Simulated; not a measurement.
Structures of equal composition on the (310) surface of germanium: H on 5 of 6 dangling bonds, none on a two-bond Ge at depth 0.0 Å; H on 5 of 6 dangling bonds, none on a one-bond Ge at depth 0.9 Å. Here a two-bond Ge is one with two dangling bonds, of which one is left bare and the other keeps its H; a one-bond Ge has a single dangling bond, left bare. The slabs share one bottom face, and each structure is named by its start. These are constructed structures in small cells; real faces may alloy, dewet or reconstruct in larger ones, and not all known structures of the face are among them. Slabs of about 13 Å with all that they carry, Fermi-Dirac smearing of 0.025 eV. Bottom of the slabs: built like the top, H on every dangling bond, free. Relaxed from the named starts with such symmetry as they have, on meshes of like density; energies extrapolated to zero smearing; no spin-orbit coupling, no U. Spin-polarised runs, if any, are marked in brackets, and their order is one that fits the cell; the others ran without spin.

These are PBE (plane waves to 420 eV, PAW) values and carry that method's errors.

### Question
Rank these by energy per 1x1 cell (lowest first), as PBE gives it.

### Answer
H on 5 of 6 dangling bonds, none on a one-bond Ge at depth 0.9 Å (0.000 eV [spin, 1.0 μB a cell], a narrow gap of 0.19 eV by band count), H on 5 of 6 dangling bonds, none on a two-bond Ge at depth 0.0 Å (0.203 eV [spin, 1.0 μB a cell], a narrow gap of 0.18 eV by band count)
